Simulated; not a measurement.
Consider the formation energy of LiAg (CsCl type, Pm-3m) from the elements. Reaction: Ag (fcc) + Li (bcc) → LiAg (CsCl type). Negative: the products are lower in energy. The value is per atom of the solid.

LiAg (CsCl type, Pm-3m), 2 atoms in the cell; this is a cell whose start was taken from, or built on, an entry of a structure database, and that this text hasn't matched to a measured one, k-point mesh 16×16×16 on the run's own vectors.
```yaml
crystal:
  lattice:
    - [3.17868, 0.00000, 0.00000]
    - [0.00000, 3.17868, 0.00000]
    - [0.00000, 0.00000, 3.17868]
  atoms:
    - { symbol: Li, position: [0.50000, 0.50000, 0.50000] }
    - { symbol: Ag, position: [0.00000, 0.00000, 0.00000] }
```

Ag (fcc, Fm-3m), 1 atom in the cell, k-point mesh 26×26×26 on the run's own vectors. Conventional cell: a = 4.148 Å, b = 4.148 Å, c = 4.148 Å, α = 90.00°, β = 90.00°, γ = 90.00°.

Li (bcc, Im-3m), 1 atom in the cell, k-point mesh 24×24×24 on the run's own vectors. Conventional cell: a = b = c = 3.439 Å, α = β = γ = 90.00°.

All numbers come from an electronic-structure code, plane waves with PAW, the program's default PAW set, cutoff 420 eV. The structures are at rest with PBE; other levels are single points on them. Neutral cells; Fermi-Dirac smearing of at most 0.10 eV in the solids, energies taken to zero width. The lattices are those relaxed with PBE, so at other levels the solids can be strained, which adds to the spread. A dispersion term (D3(BJ), or D4 for r2SCAN) was computed beside these levels and is taken off wherever the name lacks it. Static lattices, no vibrational contributions.

Levels: PBE, PBE+D3(BJ), LDA, PBEsol, RPBE.

Q: At which levels does the right-hand side lie lower?

A: downhill: PBE (-0.22), PBE+D3(BJ) (-0.24), LDA (-0.22), PBEsol (-0.19), RPBE (-0.22) (values in eV/atom; within 0.02 eV/atom of zero counts as too close to call). The levels shown span 0.05 eV/atom, from PBE+D3(BJ) (-0.24) to PBEsol (-0.19).
